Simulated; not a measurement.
Consider HfS2 in the CdI2 type structure (space group P-3m1, No. 164; a = 3.6057 Å, c = 5.7676 Å; layered, stacked along the Cartesian z axis).

Structures relaxed with PBE-D3(BJ) (PAW; 420 eV plane waves; without spin-orbit coupling).

Base:

Simulated powder pattern, Mo Kα, λ = 0.71073 Å (kinematic, ideal powder, no thermal factors, no anomalous dispersion; the 10 strongest lines at most, above 2 %, up to 2θ = 40°):

| 2θ (°) | I/Imax (%) | hkl |
|---|---|---|
| 7.06 | 82 | (001) |
| 13.07 | 40 | (100) |
| 14.87 | 100 | (011) |
| 19.31 | 64 | (102) |
| 22.74 | 27 | (110) |
| 23.84 | 26 | (111) |
| 25.07 | 24 | (103) |
| 27.28 | 20 | (201) |
| 30.00 | 18 | (022) |
| 37.97 | 17 | (212) |

It is then changed as follows: a hydrostatic pressure of 10 GPa.

**Question.** How do the reflections move or split?

**Answer.** 
Simulated powder pattern, Mo Kα, λ = 0.71073 Å (kinematic, ideal powder, no thermal factors, no anomalous dispersion; the 10 strongest lines at most, above 2 %, up to 2θ = 40°):

```csv
2θ (°),I/Imax (%),hkl
7.69,63,(001)
13.59,39,(100)
15.63,100,(011)
20.60,58,(102)
23.65,26,(110)
24.90,22,(111)
26.98,18,(103)
28.47,19,(201)
31.56,17,(022)
37.33,17,(121)
```

The indices refer to the base's conventional cell; one index is shown for lines that coincide.

The mesh was chosen for an insulator and is coarse for the gapless case. Load acts through the strain it causes; cell and atoms are relaxed under it. No phonon test of stability was made. Competing high-pressure phases were not computed. The final runs are not spin-polarised.
